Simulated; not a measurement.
## Carrier properties of GaP (R3m)

Consider the following.

```
CELL_PARAMETERS angstrom
     -0.05615     2.67710     2.67710
      2.67710    -0.05615     2.67710
      2.67710     2.67710    -0.05615
ATOMIC_POSITIONS crystal
  Ga 0.99837 0.99837 0.99837
  P  0.25163 0.25163 0.25163
```

Level of theory: PBE with spin-orbit coupling, rigid bands (plane waves, PAW). Condition of this run: uniaxial stress along [111] of 4.2 GPa (compression positive) (the target of the relaxation). How the cell was made: cell and atoms relaxed with PBEsol, then loaded as said.

```yaml
band_gap: 1.26 eV
electron conductivity mass (300 K, dilute): 0.25 mₑ
hole conductivity mass (300 K, dilute): 0.31 mₑ
effective density of states N_c (300 K): 8.5e18 cm⁻³
effective density of states N_v (300 K): 7.6e18 cm⁻³
density_of_states_mass_electrons: 0.49 mₑ
density_of_states_mass_holes: 0.45 mₑ
Seebeck coefficient, n-type 1e19 cm⁻³, 300 K: -306 μV/K
best n-type power factor at 300 K for τ = 10 fs (best axis; densities from 1e16 to 1e21 cm⁻³ tried, whether or not they can be reached): 23 μW/(cm·K²) at 1e20 cm⁻³
Seebeck coefficient, p-type 1e19 cm⁻³, 300 K: 216 μV/K
```

Rigid bands; masses and Seebeck coefficients take one relaxation time τ for all states and one kind of carrier; polarons and phonon drag are left out. Geometry: cell and atoms relaxed with PBEsol.
